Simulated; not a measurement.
## A computed series for Sr: element substitutions

Consider Sr in the fcc (Cu type) structure (space group Fm-3m, No. 225).

```xyz
1
Lattice="0.0000 2.9613 2.9613 2.9613 0.0000 2.9613 2.9613 2.9613 0.0000" Properties=species:S:1:pos:R:3 pbc="T T T"
Sr     0.0000     0.0000     0.0000
```

Each row replaces one element on all its sites; cell and atoms are relaxed.

Levels (PAW): PBEsol (420 eV, no spin-orbit coupling); r2SCAN (500 eV, no spin-orbit coupling).

Pressures by level, all at the geometries relaxed with PBEsol:

| case | PBEsol | r2SCAN |
|---|---|---|
| base | 0.0 GPa | 1.2 GPa |
| Sr → Y | 0.0 GPa | 3.1 GPa |
| Sr → Ba | 0.0 GPa | 1.2 GPa |
| Sr → Cs | 0.0 GPa | 0.3 GPa |

Single points use the geometry relaxed with PBEsol. Their cutoffs differ, which shifts pressures a little. Stability against distortions was not tested. For Ba in this form, whether it has been made was not checked. The final runs are not spin-polarised. This is not the structure that Y has at room temperature and ambient pressure. This is not the structure that Ba has at room temperature and ambient pressure. This is not the structure that Cs has at room temperature and ambient pressure.
